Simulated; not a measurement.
Adsorption energy and surface dipole of one N on a W slab with (110) faces (20 atoms a cell, 5 planes), at the in-plane lattice given, started with N 2.2 Å from W-W-W, worked from the runs' numbers; total energies count from the potentials' own zero.

End structure:

```xyz
21
Lattice="6.3200 0.0000 0.0000 3.1600 4.4689 0.0000 0.0000 0.0000 27.5000" Properties=species:S:1:pos:R:3 pbc="T T T"
W      0.0000     0.0000     8.0000
W      3.1600     0.0000     8.0000
W      7.9000     2.2345     8.0000
W      4.7400     2.2345     8.0000
W      6.3200     2.2345    10.2345
W      3.1600     2.2345    10.2345
W      4.7400     0.0000    10.2345
W      1.5800     0.0000    10.2345
W     -0.0001     0.0125    12.4957
W      3.1603    -0.0097    12.4962
W      7.9053     2.2360    12.5070
W      4.7348     2.2371    12.5064
W      6.3199     2.2346    14.7673
W      3.1597     2.2236    14.7294
W      4.7348     0.0002    14.7895
W      1.5855    -0.0006    14.7903
W     -0.0005    -0.0845    16.9168
W      3.1595     0.0467    17.0028
W      7.8991     2.2376    17.0362
W      4.7413     2.2365    17.0356
N      6.3200     2.6390    18.1394
```

Computed with PBE (plane waves to 420 eV, PAW).

Slab: 21 atoms; k 6x7x1, smearing 0.1 eV, dipole-corrected; 8 atoms held, the rest relaxed; no symmetry held; no spin, no spin-orbit, no U, no dispersion correction. At the end it is bonded to 3 W. In PBE it is, or lies within 0.03 eV of, the lowest of the starts that converged.

| quantity | value |
|---|---|
| slab with the adsorbate | -208070.759 eV |
| clean slab, same cell and mesh | -207684.835 eV |
| reference, ½ N2(g) | -384.013 eV |
| area of the cell | 28.24 Å² |
| change of the step from the bottom to the top vacuum level | 0.181 eV |

Q: What is the adsorption energy against this reference?

A: E(slab + adsorbate) − E(slab) − E(reference) = -1.91 eV, so in this state the adsorbate is more stable than in the reference, at a coverage of 3.54 a nm².

Q: What dipole does adsorption add to the slab along the outward normal (Helmholtz relation, ε₀ = 0.005526 e/(V·Å))?

A: p = −ε₀·A·ΔV = -0.028 e·Å = -0.14 D; its negative end points to the vacuum, which raises the vacuum level.
